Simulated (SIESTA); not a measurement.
**Several settings converged on the (111) slab of Mg2Ge (cut from a parent of space group no. 225; 9 atoms in the cell)**

```xyz
9
Lattice="4.5049 0.0000 0.0000 2.2524 3.9013 0.0000 0.0000 0.0000 23.1955" Properties=species:S:1:pos:R:3 pbc="T T T"
Ge     0.0000     0.0000     7.9195
Ge     2.2524     1.3004    11.5977
Ge     4.5049     2.6009    15.2759
Mg     4.5049     2.6009     7.0000
Mg     2.2524     1.3004     8.8391
Mg     0.0000     0.0000    10.6782
Mg     4.5049     2.6009    12.5173
Mg     2.2524     1.3004    14.3564
Mg     0.0000     0.0000    16.1955
```

Base method: GGA PBE, numerical atomic orbitals DZP, PseudoDojo PBE standard norm-conserving potentials (rewritten from UPF to PSML) in SIESTA.

Base settings: XC.functional = GGA; XC.authors = PBE; potentials = PseudoDojo PBE standard; PAO.BasisSize = DZP; PAO.EnergyShift = 0.01 Ry; MeshCutoff = 300 Ry; kgrid.MonkhorstPack = 5 5 1; OccupationFunction = FD; ElectronicTemperature = 116.05 K; MaxSCFIterations = 150.

**The k-point mesh**

Only quantities that move along the ladder and can be compared are tabulated.

```tsv
kgrid.MonkhorstPack	free energy less the last step's (meV/atom)	largest difference of a force vector from the last step's (eV/Å)	gap on the mesh (eV)
2 2 1	409.90	0.614	0.159
3 3 1	113.44	0.179	0.611
4 4 1	42.57	0.055	0.284
5 5 1	15.58	0.021	0.546
6 6 1	6.60	0.013	0.320
7 7 1	3.19	0.009	0.503
9 9 1	0.78	0.004	0.449
10 10 1	0.41	0.002	0.330
12 12 1	0.12	0.001	0.331
14 14 1	0.03	0.000	0.331
16 16 1	0.00	0.000	0.331
```

Coarsest kgrid.MonkhorstPack that holds the forces within 0.005 eV/Å of the last step, with all finer ones: 9 9 1; the step before is off by 0.009 eV/Å.

Coarsest kgrid.MonkhorstPack that holds the free energy within 5 meV/atom of the last step, with all finer ones: 7 7 1; the step before is off by 6.6 meV/atom.

The gap on the mesh jumps up and down from mesh to mesh; it is no smooth measure of convergence.

**The depth of the slab**

On the (111) slab of Mg2Ge (cut from a parent of space group no. 225; 3 atoms in the cell), and deeper slabs.

The mesh stays at 5 5 1, which gives the 9-atom slab a gap of 0.546 eV, against 0.331 eV on the finest mesh. That error is as large as the changes below, so they don't show how the converged gap depends on depth.

Only quantities that move along the ladder and can be compared are tabulated; forces are left out, as grid noise moves with the cell.

| atoms | gap on the mesh (eV) |
|---|---|
| 3 | 0.338 |
| 6 | 0.456 |
| 9 | 0.546 |
| 12 | 0.431 |
| 15 | 0.385 |
| 18 | 0.339 |
| 24 | 0.288 |

Smallest size that holds the gap on the mesh within 0.02 eV: not settled: the last two steps still differ by 0.051 eV, over half the tolerance, so the ladder does not show it.

On the base run: the starting cell has typed, rounded lattice constants, without a prior relaxation at this level. The slab is cut from that crystal, and its faces are unrelaxed. Its lattice was rescaled by up to half a per cent. Spin polarisation is off, though cut faces can carry moments; a gap of a slab can lie between surface states. Values carry the incompleteness of an atom-centred basis. Another mesh or the band path of this cell gives a smaller gap, so this value is not converged in the mesh.
